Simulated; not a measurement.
## TiAl, response to strain

The reference is TiAl (space group P4/mmm, No. 123; a = 2.824 Å, c = 4.075 Å; relaxed with 0.1 eV smearing). Axes: x, y, z lie along a, b, c of the conventional cell.

Strains are applied to the cell and any free atomic positions relax; under biaxial strain the out-of-plane vector relaxes too; under stress the whole cell relaxes.

Method: Kohn–Sham DFT with the PBE functional, run with PAW and 420 eV plane waves, no spin-orbit coupling, earlier PAW set.

Notes on the quantities. pressure: mean of the normal stresses, compression positive.

```csv
change,pressure,volume per atom
base,0.0 GPa,16.25 Å³
"biaxial strain −4.26 %, plane normal [001], relaxed out of plane",5.7 GPa,15.52 Å³
"biaxial strain −3.22 %, plane normal [001], relaxed out of plane",4.2 GPa,15.70 Å³
"biaxial strain −3.08 %, plane normal [001], relaxed out of plane",4.0 GPa,15.72 Å³
"biaxial strain −0.52 %, plane normal [001], relaxed out of plane",0.6 GPa,16.16 Å³
"biaxial strain +1.05 %, plane normal [001], relaxed out of plane",-1.1 GPa,16.41 Å³
isotropic strain +5.20 %,-12.7 GPa,18.91 Å³
uniaxial strain ε_yy = +3.58 %,…,16.83 Å³
uniaxial strain ε_zz = −0.54 %,0.6 GPa,16.16 Å³
"uniaxial stress, 8 GPa tension along z",–,16.67 Å³
```

Question: Complete the table.

Answer: 
- uniaxial strain ε_yy = +3.58 %, pressure: -3.6 GPa

Beyond what the load breaks, stability against distortions was not tested. All final runs are without spin polarisation.
